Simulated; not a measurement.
Subject: the surface energy of the Pt(111) slab, the mean of its two faces. Reaction: 7 Pt (fcc) → cell A.

A: a slab of Pt (fcc, Fm-3m) cut along (111), 7 atoms, hexagonal cell of 2.81 Å (6.8 Å²), symmetry P-3m1, 13.7 Å thick under 16 Å of vacuum, in-plane vectors held at the crystal's; planes from bottom to top: Pt × 7; all atoms within 0.5 Å of the crystal's sites, so no reconstruction; spin state with PBE: run without spin.

The program with PAW potentials; structures come from PBE relaxations, nuclei static, no net charge. The program runs with its default PAW set. Other levels take these structures. The lattices are those relaxed with PBE, so at other levels the solids can be strained, which can change the spread. A dispersion term was computed beside PBE (D3(BJ)) and r2SCAN (D4) only, and is taken off here. Spin-orbit coupling is left out.

Measured surface energy, not of this face alone: 2.49 J/m² (liquid surface tension extrapolated to 0 K by a phenomenological method; average over faces; as tabulated in Patra and co-workers, 2017, arXiv:1702.08515). It is no value for one ideal face, so it sets the scale and ranks no level.

Task: What do the levels (PBE, LDA, PBEsol, RPBE, r2SCAN) give beside the measured value?

Result: 
```
Method  computed (J/m²)  computed less measured
------  ---------------  ----------------------
PBE                1.51                   -0.98
LDA                2.13                   -0.36
PBEsol             1.93                   -0.56
RPBE               1.26                   -1.23
r2SCAN             1.75                   -0.74
```

The levels span 0.87 J/m², from RPBE (1.26) to LDA (2.13).
